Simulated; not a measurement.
The reference is LaCuSeO (space group P4/nmm, No. 129; a = 4.016 Å, c = 8.637 Å). Axes: x, y, z lie along a, b, c of the conventional cell.

Perturbation: uniaxial strain ε_xx = −0.87 %, all other strain components held at zero; the atoms relax in the strained cell.

Levels (PAW): PBEsol (420 eV, no SOC); r2SCAN (500 eV, no SOC).

The geometry is relaxed with PBEsol.

| Quantity | Result |
|---|---|
| PBEsol width of the top valence band | 1.39 eV |
| PBEsol pressure | 0.86 GPa |
| PBEsol band gap | 1.39 eV |

Task: How does going to r2SCAN change the width of the top valence band, pressure and band gap?

Result: The width of the top valence band falls by 0.05 eV (1.39 eV → 1.34 eV); the pressure rises by 3.91 GPa, from 0.86 GPa to 4.77 GPa; the band gap grows by 0.39 eV to 1.78 eV.

Single points use the geometry relaxed with PBEsol. Their cutoffs differ, which shifts pressures a little. Whether these cells are dynamically stable was not tested. No Hubbard U is applied. The final runs are not spin-polarised.
